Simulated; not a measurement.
Input:

```
WB2
1.0
    3.00258     0.00000     0.00000
   -1.50129     2.60031     0.00000
    0.00000     0.00000    13.74164
B W
8 4
Cartesian
  0.00000   1.73354   7.19811
  1.50129   0.86677   6.54353
  1.50129   0.86677   0.32729
  0.00000   1.73354  13.41435
  0.00000   0.00000   3.43541
  0.00000   0.00000  10.30623
  1.50129   0.86677   3.43541
  0.00000   1.73354  10.30623
  0.00000   1.73354   1.87071
  1.50129   0.86677  11.87093
  1.50129   0.86677   8.74152
  0.00000   1.73354   5.00011
```

No spin polarisation.

Computed with PBEsol (plane waves to 420 eV, PAW, spin-orbit coupling left out). Settings: 14×14×3 k-points, 0.05 eV Fermi–Dirac smearing.

Task: Estimate the pressure (mean of the normal stresses, compression positive).

Result: 5.1 GPa.

Task: Estimate the band gap.

Result: Zero.

The cells carry an imposed strain or load. Stability against distortions was not tested. All final runs are without spin polarisation. The cell was made from WB2 (space group P6_3/mmc, No. 194) by this change: uniaxial strain ε_zz = −1.31 %.

The program is an electronic-structure code.
